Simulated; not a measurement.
**AlAs: response to strain**

Consider AlAs in the zinc blende structure (space group F-43m, No. 216; a = 5.728 Å). Axes: x, y, z lie along the cube axes.

Strains are applied to the cell and any free atomic positions relax; under biaxial strain the out-of-plane vector relaxes too.

All numbers come from an electronic-structure code, PBE, PAW, cutoff 420 eV, no spin-orbit coupling, earlier PAW set.

Candidates:
(a) biaxial strain +0.38 %, plane normal [001], relaxed out of plane
(b) tensor shear ε_xz = +0.79 %
(c) strain tensor (xx, yy, zz, yz, xz, xy) = (+1.44, +0.47, −0.44, +0.48, +0.60, −0.40) %
(d) biaxial strain −4.02 %, plane normal [001], relaxed out of plane
(e) biaxial strain −4.90 %, plane normal [001], relaxed out of plane

For the base:

| Property | Value |
|---|---|
| Band gap | 1.50 eV |

Task: Order them by band gap, lowest first.

Result: (e) biaxial strain −4.90 %, plane normal [001], relaxed out of plane (1.08 eV), (d) biaxial strain −4.02 %, plane normal [001], relaxed out of plane (1.16 eV), (c) strain tensor (xx, yy, zz, yz, xz, xy) = (+1.44, +0.47, −0.44, +0.48, +0.60, −0.40) % (1.40 eV), (b) tensor shear ε_xz = +0.79 % (1.43 eV), (a) biaxial strain +0.38 %, plane normal [001], relaxed out of plane (1.47 eV)

Stability against distortions was not tested.
